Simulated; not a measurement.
Band-edge transport in semiconductors and insulators: CuCl (F-43m) under several functionals (unnamed code without spin-orbit coupling). The PBE cell:

```
CuCl
1.0
    0.00000     2.71202     2.71202
    2.71202     0.00000     2.71202
    2.71202     2.71202     0.00000
Cu Cl
1 1
Direct
  0.00000   0.00000   0.00000
  0.25000   0.25000   0.25000
```

```csv
Functional,cell relaxed with,volume (Å³/atom),band gap,electron conductivity mass,hole conductivity mass,"Seebeck coefficient, n-type 1e19 cm⁻³"
PBE,PBE,19.95,0.53 eV,0.25 mₑ,1.86 mₑ,-133 μV/K
PBEsol,PBEsol,18.50,0.56 eV,0.23 mₑ,1.56 mₑ,-126 μV/K
r2SCAN,PBEsol,18.50,…,…,…,…
```

Given the cheaper levels, estimate the r2SCAN row.


- r2SCAN, band gap: 1.06 eV
- r2SCAN, electron conductivity mass: 0.29 mₑ
- r2SCAN, hole conductivity mass: 1.65 mₑ
- r2SCAN, Seebeck coefficient, n-type 1e19 cm⁻³: -150 μV/K

For the band gap, PBE gives 0.53 eV and r2SCAN 1.06 eV: PBE lies 50 % below.

The PBE and r2SCAN rows stand on cells whose volumes differ by 7.8 %, so the difference holds the effect of the cell as well as that of the functional.

Masses are for dilute carriers at 300 K, harmonic means over directions unless an axis is named. Seebeck coefficients are for the stated density at 300 K, with one relaxation time for all states and whether or not that doping can be reached. Spin-orbit coupling is left out; it would split the top of the valence band slightly and so change the hole values somewhat.
